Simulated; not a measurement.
```xyz
50
Lattice="5.7332 0.0000 0.0000 0.0000 5.7332 0.0000 0.0000 0.0000 57.6719" Properties=species:S:1:pos:R:3 pbc="T T T"
Cs     0.0000     0.0000    -0.0368
Cl     2.8666     2.8666    -0.1344
Pb     2.8666     2.8666     2.7529
Cl     2.8666     0.0000     2.7755
Cl     0.0000     2.8666     2.7755
Cs     0.0000     0.0000     5.6294
Cl     2.8666     2.8666     5.6135
Pb     2.8666     2.8666     8.4757
Cl     2.8666     0.0000     8.4647
Cl     0.0000     2.8666     8.4647
Cs     0.0000     0.0000    11.3849
Cl     2.8666     2.8666    11.3521
Pb     2.8666     2.8666    14.1878
Cl     2.8666     0.0000    14.1383
Cl     0.0000     2.8666    14.1383
Cs     0.0000     0.0000    17.1697
Br     2.8666     2.8666    17.2426
Ca     2.8666     2.8666    20.1384
Br     2.8666     0.0000    20.1152
Br     0.0000     2.8666    20.1152
Cs     0.0000     0.0000    23.0161
Br     2.8666     2.8666    23.0240
Ca     2.8666     2.8666    25.9184
Br     2.8666     0.0000    25.9123
Br     0.0000     2.8666    25.9123
Cs     0.0000     0.0000    28.8105
Br     2.8666     2.8666    28.8072
Ca     2.8666     2.8666    31.7003
Br     2.8666     0.0000    31.6969
Br     0.0000     2.8666    31.6969
Cs     0.0000     0.0000    34.5948
Br     2.8666     2.8666    34.5895
Ca     2.8666     2.8666    37.4819
Br     2.8666     0.0000    37.4789
Br     0.0000     2.8666    37.4789
Cs     0.0000     0.0000    40.3760
Br     2.8666     2.8666    40.3707
Ca     2.8666     2.8666    43.2627
Br     2.8666     0.0000    43.2592
Br     0.0000     2.8666    43.2592
Cs     0.0000     0.0000    46.1537
Br     2.8666     2.8666    46.1510
Ca     2.8666     2.8666    49.0441
Br     2.8666     0.0000    49.0371
Br     0.0000     2.8666    49.0371
Cs     0.0000     0.0000    51.9190
Br     2.8666     2.8666    51.9299
Ca     2.8666     2.8666    54.8336
Br     2.8666     0.0000    54.8195
Br     0.0000     2.8666    54.8195
```

Values marked by level come from PBE (plane waves to 420 eV, PAW); HSE06 (plane waves to 420 eV, PAW). Geometries and values that name no level are of the first. Spin–orbit coupling is left out; in lead halide perovskites it lowers the conduction edge, made of Pb 6p states, strongly, so the gaps here are much wider than with it. Its k-point mesh 4×4×1, Fermi–Dirac width 0.01 eV. HSE06 ran on meshes of its own (3×3×1); its edges and gaps are taken over the mesh and over extra points off it, mostly where PBE has its edges.

Task: This cell holds two materials in layers. Name them, and give its gap.

Result: A (001) superlattice of 3 unit cells of CsPbCl3 and 7 of CsCaBr3 (both in the cubic perovskite type), in-plane lattice that of CsPbCl3; the cell holds Cs10Cl9Pb3Br21Ca7 (CsPbCl3 and CsCaBr3 held in this type, which need not be the stable form; untilted, as the cell's symmetry holds it, where a distortion can lie lower; ending in P4mm with a mean c/a of 1.01, so no longer cubic).
The strain of bulk CsCaBr3 held on this lattice, in plane and along the normal comes out as -0.64 %, then +0.19 % and the PBE gap of the superlattice over the mesh and listed points off it is 2.46 eV. The HSE06 gap of the superlattice over the mesh and listed points off it comes out as 3.19 eV.
